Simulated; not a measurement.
Take Os in the hcp (Mg type) structure (space group P6_3/mmc, No. 194; a = 2.755 Å, c = 4.344 Å) as the base. Axes: x lies along a and z along c of the hexagonal cell.

All numbers come from PBE (plane waves to 420 eV, PAW, without spin-orbit coupling), earlier PAW set.

Before the change:

The shortest interatomic distance comes out as 2.692 Å.

It is then changed as follows: a free-standing slab of 4 layers (4 atoms, 1 a layer) is cut normal to the z axis, with 15 Å of vacuum and the in-plane cell held at bulk.

### Question
Predict the new change of the spacing d23 from its bulk value of 2.172 Å.

### Answer
The change of the spacing d23 from its bulk value of 2.172 Å is +0.4 %.

### Question
How does this affect the excess energy per area of both faces?

### Answer
The excess energy per area of both faces (slab less bulk energy over the cell's area: twice a surface energy) comes out as 6.1 J/m² (uncertain by up to 0.10 J/m²).

### Question
How does this affect the change of the spacing d12 from its bulk value of 2.172 Å?

### Answer
The change of the spacing d12 from its bulk value of 2.172 Å amounts to -3.2 %.

### Question
Estimate the effect on the shortest interatomic distance.

### Answer
The shortest interatomic distance shrinks by 0.056 Å, from 2.692 Å to 2.636 Å.

Slab and bulk use different k-meshes, which limits the precision of the excess energy. No phonon test of stability was made. All final runs are without spin polarisation.

The program is a code for electronic structure.
